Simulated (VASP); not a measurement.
GaN: energy against the displacement of an atom

GaN (wurtzite, P6_3mc, 11.115 Å³/atom and stress up to 0.24 GPa in the relaxed cell, c along z) under a displacement u of the N atom at (1.580, 0.912, 1.939) Å, one of 4 in the cell, and of all its periodic images, along (0, 0, 1). LDA in VASP (plane waves, PAW), 600 eV, 12×12×6 Γ-centred mesh, Gaussian smearing 0.05 eV; the cell and the other atoms are held.

Here u stands for displacement and y for E less E0.

| displacement (Å) | E less E0 (meV/cell) |
|---|---|
| -0.070 | 48.6 |
| -0.040 | 15.0 |
| -0.020 | 3.5 |
| 0.000 | 0.0 |
| 0.020 | 4.0 |
| 0.040 | 14.8 |
| 0.070 | 43.1 |
| 0.180 | ? |

Task: Using a parabola, estimate the missing y at u = 0.180 from the other rows, showing the fit.

Result: Least squares gives y = -0.02 - 27.75·u + 9358.3·u². Residuals (row less fit): 0.82, -1.06, -0.78, 0.02, 0.83, 0.96, -0.79; standard error 1.08 (degrees of freedom: 4). Twice the quadratic coefficient is the force constant of this zone-centre displacement, 18.7 ± 0.4 eV/Å². At the withheld row, y = -0.02 - 27.75 × 0.18 + 9358.3 × 0.18² = 298.19 meV/cell. The calculation gives 246.6 meV/cell, 51.59 meV/cell below the prediction (20.9 % of the range of y in the table). The row lies outside the fitted rows, so this is an extrapolation. From the scatter of the fitted rows alone, a prediction at this place has a standard error of 6.71 meV/cell, so the miss is 7.7 times that.

A polynomial of degree 3 through the 12 other runs of the series gives 240.5 there, so most of the miss is curvature that the fit leaves out. Rows are the converged runs of the series near zero and its far end, less any whose ions stayed unrelaxed beside relaxed ones; series whose fitted rows scatter by over a few per cent of the range, as at a crossing or softening among them, aren't shown in this form. Most that stay on the fit to the last digits aren't either.
